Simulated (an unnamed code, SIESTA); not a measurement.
One structure in several programs: ZnGa2Se4 (I-4, 7 atoms in the cell)

Self-consistent single point.

```
Zn(GaSe2)2
1.0
   -2.73430     2.73430     5.38515
    2.73430    -2.73430     5.38515
    2.73430     2.73430    -5.38515
Zn Ga Se
1 2 4
Cartesian
  0.00000   0.00000   5.38515
  2.73430   0.00000   2.69258
  0.00000   0.00000   0.00000
 -1.32756   1.44541   3.96153
  1.44541   1.32756   6.80877
  4.06186   1.28890  -1.42362
  1.28890   1.40674   1.42362
```

Shared settings, as the unnamed code writes them: kpoints.mp_grid.grid = 3 3 3; magnetization.spin_orbit = true; scf.occupations.method = fermi_dirac; scf.occupations.width = 0.05 eV. Potentials and cutoffs stand in the table.

```tsv
code	model	pressure (GPa)	largest force (eV/Å)	cutoff
SIESTA	GGA PBEsol with spin-orbit coupling, numerical atomic orbitals DZP, PseudoDojo PBEsol fully relativistic norm-conserving potentials (rewritten from UPF to PSML)	–	0.907	grid 400 Ry
unnamed code	PBEsol with spin-orbit coupling, PAW files made with PBE	2.69	0.431	420 eV
```

Size of the force on each atom (eV/Å): Sizes of forces hide their directions.

```tsv
code	Zn1	Ga2	Ga3	Se4	Se5	Se6	Se7
SIESTA	0.004	0.004	0.004	0.907	0.905	0.905	0.906
unnamed code	0.000	0.000	0.000	0.431	0.431	0.431	0.431
```

A dash marks a value that a program does not give, or that is left out as unsure.

The spread over the programs that give each value: largest force within 0.476 eV/Å.

SIESTA uses small atom-centred bases, whose incompleteness enters pressures, forces and empty levels differently from a plane-wave cutoff.

The shared mesh is coarse (it stands for a supercell whose shortest vector is 16 Å), so the values are not converged in it.

The starting cell comes from a database of computed structures (which also holds hypothetical and non-ambient phases and stackings), without a prior relaxation at this level. Its lattice was rescaled by a random factor within 2.5 % of one.

Keys are those of the unnamed code.
